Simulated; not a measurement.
**Alloy series in KTaO3**

Consider KTaO3 in the cubic perovskite structure (space group Pm-3m, No. 221).

```
KTaO3
1.0
    3.99013     0.00000     0.00000
    0.00000     3.99013     0.00000
    0.00000     0.00000     3.99013
K Ta O
1 1 3
Cartesian
  0.00000   0.00000   0.00000
  1.99506   1.99506   1.99506
  0.00000   1.99506   1.99506
  1.99506   1.99506   0.00000
  1.99506   0.00000   1.99506
```

The other end (x = 1) is KTaS3 in the cubic perovskite structure (space group Pm-3m, No. 221; a hypothetical phase, not in the database extracts checked): 22.69 Å³/atom, gap zero; this end may not be an ambient phase.

S replaces a fraction x of O; each row is one arrangement (x, atoms in the cell, starting space group or random), fully relaxed.

Calculations: DFT with r2SCAN, PAW potentials and a 500 eV plane-wave cutoff, spin-orbit coupling left out.

Candidates:
(a) x(S) = 0.333, 10 atoms, Pmma
(b) x(S) = 0.5, 10 atoms, Cmmm
(c) x(S) = 0.333, 10 atoms, P4/mmm
(d) x(S) = 0.833, 10 atoms, Cmmm

For the base:

Volume per atom: 12.71 Å³

### Question
Order them by volume per atom, highest first.

### Answer
(d) x(S) = 0.833, 10 atoms, Cmmm (20.80 Å³), (b) x(S) = 0.5, 10 atoms, Cmmm (17.35 Å³), (c) x(S) = 0.333, 10 atoms, P4/mmm (16.16 Å³), (a) x(S) = 0.333, 10 atoms, Pmma (15.68 Å³)

Each cell is one ordered arrangement of few atoms, which overstates ordering effects compared with a random alloy. Spin-orbit coupling, missing from the scalar runs, can matter with Ta. No phonon test of stability was made. The final runs are not spin-polarised. Under x(S) = 0.5, 10 atoms, Cmmm the cell changed shape so far that it is another structure. Gaps under 0.05 eV, about the width of the smearing, are given as zero. A zero or small gap of KTaSO2, K2Ta2S3O3 and K2Ta2S5O can be the functional's error rather than a property of the material.
